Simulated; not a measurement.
**SiC (model structure, started from the GeS type, Pnma, No. 62, 8 atoms in the cell): properties by level of theory**

```json
[
 {"level (code)": "PBE", "equilibrium volume per atom (Å³/atom)": "[?]", "enthalpy of formation (eV/atom)": "-0.017"},
 {"level (code)": "PBEsol", "equilibrium volume per atom (Å³/atom)": "11.78", "enthalpy of formation (eV/atom)": "-0.050"},
 {"level (code)": "PBE-D3(BJ)", "equilibrium volume per atom (Å³/atom)": "11.69", "enthalpy of formation (eV/atom)": "-0.049"}
]
```

### Question
Some entries are withheld; supply them.

### Answer

- PBE, equilibrium volume per atom (Å³/atom): 11.99

The program's density-functional and Hartree–Fock values are scalar-relativistic unless marked +SOC, with PAW data made under PBE.

A model structure was made by putting elements into a prototype or built by hand; it is no filed structure, need not be a known phase, and can be a saddle point held by its symmetry.
